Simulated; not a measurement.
Functionals compared on F on the 1x1 (001) (indexed on the two-atom tetragonal cell) surface of TiAl (cut with top plane Ti), one in a 2x2 cell, started at the site 'bridge Ti-Ti (span 2.8 Å)', in the program (plane waves, PAW). The structure was relaxed with PBE; the other rows are single points on it, each with its references at the same level. Cutoff 420 eV (500 eV for r2SCAN).

Model: 21-atom slab, 7.9 Å thick at the start under the adsorbate (thin: gaps and levels are the slab's own), 5x5x1 mesh, Fermi-Dirac 0.1 eV, dipole correction, 8 atoms held, the rest relaxed; start symmetry kept, larger cells not searched; no spin, no spin-orbit, no U, no dispersion correction. At the end it is bonded to 2 Ti. In PBE it is, or lies within 0.03 eV of, the lowest of the starts that converged. These notes are the PBE run's. Adsorption energies are against ½ F2(g). A negative adsorption energy means that the adsorbate is more stable on the surface than in its reference.

| functional | adsorption energy (eV) | work function of the top face (eV) | change of the work function (eV) | rough cost of the single point |
|---|---|---|---|---|
| PBE | -5.01 | 4.17 | -0.22 | – |
| RPBE | -4.83 | 4.01 | -0.25 | roughly 70 core-seconds |
| r2SCAN | -5.43 | 4.19 | -0.27 | about 3.0 core-minutes (a rough figure) |

The program is an electronic-structure code.
